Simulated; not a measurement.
# A computed series for CaSe: response to strain

Take CaSe in the rock salt structure (space group Fm-3m, No. 225; a = 5.8685 Å) as the base. Axes: x, y, z lie along the cube axes.

Strains are applied to the cell and any free atomic positions relax; under biaxial strain the out-of-plane vector relaxes too.

Method: PBEsol (plane waves to 420 eV, PAW, spin-orbit coupling left out).

| biaxial strain, plane normal [001], relaxed out of plane (%) | out-of-plane strain (%) |
|---|---|
| -3 | 0.98 |
| -2.5 | ? |
| -2 | 0.65 |
| -1.5 | 0.48 |
| -1 | 0.32 |
| -0.5 | 0.15 |
| 0 | 0.00 |

Task: Fit ε⊥ = −νε + γε² (strains in %) to the rows shown and predict the withheld row.

Result: Least squares on the printed values gives ν = 0.31 (the biaxial Poisson response) and γ = 0.004 (largest residual 0.01 %); this predicts 0.81 %, and the run gives 0.82 %, in agreement.

No phonon test of stability was made.

The program is an electronic-structure code.
